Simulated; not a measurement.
Band gap of SiF4 (I-43m, No. 217, 5 atoms in the cell) at several levels of theory

No measured value is used here.

```
level (code)                         value (eV)
-----------------------------  ----------------
LDA                    7.70 (indirect)
BLYP                   7.97 (indirect)
PBE                    7.96 (indirect)
r²SCAN                 8.92 (indirect)
B3LYP (VWN-RPA form)  10.41 (indirect)
HSE06                 10.29 (indirect)
r²SCAN0               11.68 (indirect)
G0W0@PBEsol+SOC                  13.66
```

Computed values are for a static lattice.  G0W0@PBEsol+SOC: spin–orbit coupling enters as the shift of the gap found with a semilocal functional. G0W0@PBEsol+SOC: a quasiparticle level at a band edge is in doubt. Values are at the measured cell. Cutoffs and k meshes differ between the levels. The program's density-functional and Hartree–Fock values are scalar-relativistic unless marked +SOC, with PAW data made under PBE.

The program is a first-principles code.
